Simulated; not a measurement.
(Sn,Zr)O2: SnZrO₄

A 24-atom cell of (Sn,Zr)O2 started in the rutile structure, site fractions Sn 0.500, Zr 0.500, short-range order 0.00 among the nearest mixed sites of the first mixed sublattice (0 is random, a negative value favours unlike neighbours), space group Pmm2 at the end, an ordered arrangement that its symmetry holds.

Computed with PBE (plane waves to 420 eV, PAW). Spin–orbit coupling is left out. Its k-point mesh 4×4×4, Fermi–Dirac width 0.01 eV.

```
Property                                                                                        Result
--------------------------------------------------------  --------------------------------------------
volume per atom                                                                               12.87 Å³
O–Zr bonds (within 1.22 times the sum of covalent radii)  2.113 Å on average, from 2.102 to 2.123 (24)
O–Sn bonds (within 1.22 times the sum of covalent radii)  2.101 Å on average, from 2.089 to 2.114 (24)
PBE gap over the mesh and listed points off it                                                 1.95 eV
```

```yaml
crystal:
  lattice:
    - [4.88434, 4.88434, 0.00000]
    - [-4.86148, 4.86148, 0.00000]
    - [0.00000, 0.00000, 6.50542]
  atoms:
    - { symbol: Zr, position: [0.00000, 0.00000, 0.99912] }
    - { symbol: Zr, position: [0.00000, 0.00000, 0.50151] }
    - { symbol: Sn, position: [0.50000, 0.50000, 0.99932] }
    - { symbol: Zr, position: [0.50000, 0.50000, 0.49843] }
    - { symbol: Zr, position: [0.50000, 0.00000, 0.24975] }
    - { symbol: Sn, position: [0.50000, 0.00000, 0.75282] }
    - { symbol: Sn, position: [0.00000, 0.50000, 0.25012] }
    - { symbol: Sn, position: [0.00000, 0.50000, 0.74896] }
    - { symbol: O, position: [0.30529, 0.00000, 0.99885] }
    - { symbol: O, position: [0.30686, 0.00000, 0.50368] }
    - { symbol: O, position: [0.80601, 0.50000, 0.99966] }
    - { symbol: O, position: [0.80640, 0.50000, 0.49925] }
    - { symbol: O, position: [0.50000, 0.30636, 0.24683] }
    - { symbol: O, position: [0.50000, 0.30542, 0.75103] }
    - { symbol: O, position: [0.00000, 0.80520, 0.25075] }
    - { symbol: O, position: [0.00000, 0.80443, 0.74995] }
    - { symbol: O, position: [0.50000, 0.69364, 0.24683] }
    - { symbol: O, position: [0.50000, 0.69458, 0.75103] }
    - { symbol: O, position: [0.00000, 0.19480, 0.25075] }
    - { symbol: O, position: [0.00000, 0.19557, 0.74995] }
    - { symbol: O, position: [0.69471, 0.00000, 0.99885] }
    - { symbol: O, position: [0.69314, 0.00000, 0.50368] }
    - { symbol: O, position: [0.19399, 0.50000, 0.99966] }
    - { symbol: O, position: [0.19360, 0.50000, 0.49925] }
```
